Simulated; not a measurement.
The starting structures come from a database of crystals and need not be the phases stable at ambient conditions.

**Evanescent states of Rb₃TlF₆ (I4/mmm, not sure to be the ambient phase, 10 atoms a cell, 24.0 Å³ an atom, -2 GPa at this level) along the normal of (110)**

Calculation: r2SCAN (plane waves, PAW).

The gap is the functional's own, uncorrected, and κ follows it; spin-orbit coupling is left out.

Energies count from the valence-band top; κ is the least over a 6×6 mesh across the current.

| E (eV) | κ (1/Å) | where |
|---|---|---|
| 0.09 | 0.151 | off Γ |
| 0.27 | 0.255 | off Γ |
| 0.45 | 0.324 | off Γ |
| 0.63 | 0.377 | off Γ |
| 0.81 | 0.422 | off Γ |
| 0.99 | 0.460 | off Γ |
| 1.17 | 0.485 | Γ |
| 1.35 | 0.478 | Γ |
| 1.53 | 0.469 | Γ |
| 1.71 | 0.458 | Γ |
| 1.89 | 0.446 | Γ |
| 2.07 | 0.432 | Γ |
| 2.25 | 0.416 | Γ |
| 2.43 | 0.397 | Γ |
| 2.61 | 0.374 | Γ |
| 2.79 | 0.348 | Γ |
| 2.97 | 0.318 | Γ |
| 3.15 | 0.280 | Γ |
| 3.33 | 0.231 | Γ |
| 3.51 | 0.162 | Γ |

Task: How thick must the barrier be to attenuate the transmission by 10^6 when the electrodes' Fermi level lies at 0.81 eV, and what attenuation does that film give at 1.71 eV?

Result: d = 6 ln 10 / (2 × 0.422) = 16.4 Å. At 1.71 eV it gives 6 × 0.458/0.422 = 6.5 decades.
